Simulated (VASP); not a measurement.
## TiN: energy against strain

TiN (rock salt, Fm-3m, 9.303 Å³/atom and stress up to 0.17 GPa in the relaxed cell, cube axes along x, y and z) under an equal strain ε along x and y, with z held. PBEsol in VASP (plane waves, PAW), 600 eV, 18×18×18 Γ-centred mesh, Methfessel-Paxton smearing 0.10 eV; ions are relaxed, or left where forces stay under 0.02 eV/Å, within the symmetry of each cell.

Here s stands for strain and y for E less E0.

```csv
strain (%),E less E0 (meV/atom)
-1.50,10.88
-1.00,4.81
-0.50,1.22
0.00,0.00
0.50,1.01
1.00,4.15
1.50,9.29
3.00,?
```

Taking a parabola for y over the 7 complete rows: Least squares gives y = -0.004 - 0.4500·s + 4.4838·s². Residuals (row less fit): 0.120, -0.120, -0.122, 0.004, 0.118, 0.120, -0.120; standard error 0.147 (degrees of freedom: 4). Twice the quadratic coefficient over the volume, 2 × 4.4838 meV × 10⁴ × 0.1602 / 9.303 Å³, is the elastic constants 2(C11 + C12) = about 1500 GPa.

Q: Estimate the missing y (s = 3.00); what did the run itself give?

A: y = -0.004 - 0.4500 × 3.0 + 4.4838 × 3.0² = 39.000 meV/atom. The calculation gives 35.67 meV/atom, 3.330 meV/atom below the prediction (9.3 % of the range of y in the table). The row lies outside the fitted rows, so this is an extrapolation. From the scatter of the fitted rows alone, a prediction at this place has a standard error of 0.562 meV/atom, so the miss is 5.9 times that.

A polynomial of degree 3 through the 12 other runs of the series gives 35.58 there, so most of the miss is curvature that the fit leaves out. In a metal these values are sensitive to mesh and smearing; energies are taken to zero smearing, stresses follow the free energy. The runs aren't spin-polarised. For TiN: the electron count is odd and the run is not spin-polarised, which forces a metal. Rows are the converged runs of the series near zero and its far end, less any whose ions stayed unrelaxed beside relaxed ones; series whose fitted rows scatter by over a few per cent of the range, as at a crossing or softening among them, aren't shown in this form. Most that stay on the fit to the last digits aren't either.
